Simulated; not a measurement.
## By hand: formation energy of ZnSnS3 (R3c) from the elements

Subject: the formation energy of ZnSnS3 (R3c) from the elements. Reaction: 3 S (Fddd) + Zn (hcp) + Sn (white tin) → ZnSnS3 (R3c). A negative value means that the right-hand side lies lower. The value is per atom of the solid.

ZnSnS3 (R3c), 10 atoms in the cell; this is a structure built by hand that this text hasn't matched to a measured one. Conventional cell: a = b = 6.364 Å, c = 17.119 Å, α = β = 90.00°, γ = 120.00°.

Method: PAW, neutral cells at 0 K with nuclei at rest, on structures from PBE+D3(BJ). The program runs with its default PAW set. Other levels take these structures. The lattices are those relaxed with PBE+D3(BJ), so at other levels the solids can be strained, which adds to the spread. Larger cells are relaxed from a start prepared with the learned potential CHGNet, on a coarser mesh till forces fall under 0.03 eV/Å, which some starts already meet. The runs are scalar-relativistic, without spin-orbit coupling.

Total energies of the cells in eV, at zero smearing width. They compare only within one column; the weights balance every element.

```csv
cell,atoms,weight,r2SCAN+D4,PBEsol
ZnSnS3 (R3c),10,+16/3,-24170.06975,-23775.14840
S (Fddd),32,−1,-28989.14945,-28316.48230
Zn (hcp),2,−16/3,-6651.58269,-6561.81005
Sn (white tin),2,−16/3,-12077.30681,-11899.56239
```

r2SCAN+D4: 16/3 × (-24170.06975) − (-28989.14945) − 16/3 × (-6651.58269) − 16/3 × (-12077.30681) = -30.478 eV; dividing by 53.3333 atoms gives -0.57 eV/atom.

PBEsol: 16/3 × (-23775.14840) − (-28316.48230) − 16/3 × (-6561.81005) − 16/3 × (-11899.56239) = -23.656 eV; dividing by 53.3333 atoms gives -0.44 eV/atom.

What follows from the r2SCAN+D4 value: A formula unit of ZnSnS3 has 5 atoms, so it forms with -0.5715 × 5 = -2.857 eV, or -275.7 kJ/mol at 96.485 kJ/mol per eV.
